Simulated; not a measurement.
A computed series for ZnO: response to strain

Start from ZnO in the wurtzite structure (space group P6_3mc, No. 186; a = 3.230 Å, c = 5.214 Å). Axes: x lies along a and z along c of the hexagonal cell.

Strains are applied to the cell and any free atomic positions relax.

Level of theory: plane-wave PAW DFT at the PBEsol level (unnamed code 420 eV), without spin-orbit coupling.

Candidates:
(a) uniaxial strain ε_zz = +1.80 %
(b) uniaxial strain ε_zz = +3.00 %
(c) uniaxial strain ε_zz = +1.20 %
(d) uniaxial strain ε_zz = +2.40 %
(e) uniaxial strain ε_zz = +0.60 %

Notes on the quantities. energy relative to the base: free energy F.

Order them by energy relative to the base, lowest first.

(e) uniaxial strain ε_zz = +0.60 % (+0.3 meV/atom), (c) uniaxial strain ε_zz = +1.20 % (+1.1 meV/atom), (a) uniaxial strain ε_zz = +1.80 % (+2.6 meV/atom), (d) uniaxial strain ε_zz = +2.40 % (+4.6 meV/atom), (b) uniaxial strain ε_zz = +3.00 % (+7.1 meV/atom)

Stability against distortions was not tested.
